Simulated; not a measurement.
La2CuO4: pressure series

Base system: La₂CuO₄ (space group Cmce, No. 64; a = 5.2666 Å, b = 13.0183 Å, c = 5.4446 Å).

Cell and atoms are relaxed at each pressure.

Computed with PBEsol (PAW, no spin-orbit coupling).

| P (GPa) | V (Å³/atom) |
|---|---|
| -2.00 | 13.543 |
| -1.00 | 13.434 |
| 0.30 | 13.302 |
| 0.69 | 13.264 |
| 1.50 | 13.185 |
| 3.00 | 13.047 |
| 5.00 | 12.874 |
| 7.50 | 12.675 |
| 10.01 | 12.493 |

Problem. Fit a third-order Birch–Murnaghan equation of state.

Solution. Least squares on P(V) = (3B₀/2)[(V₀/V)^(7/3) − (V₀/V)^(5/3)]·[1 + (3/4)(B₀′ − 4)((V₀/V)^(2/3) − 1)] gives V₀ = 13.33 Å³/atom, B₀ = 132 GPa and B₀′ = 4.8.

Load acts through the strain it causes; cell and atoms are relaxed under it. Stability against distortions was not tested. Competing high-pressure phases were not computed. No Hubbard U is applied and the antiferromagnetic order of real La2CuO4 is left out, so the volumes and the fitted bulk modulus are those of a non-magnetic state. All final runs are without spin polarisation.
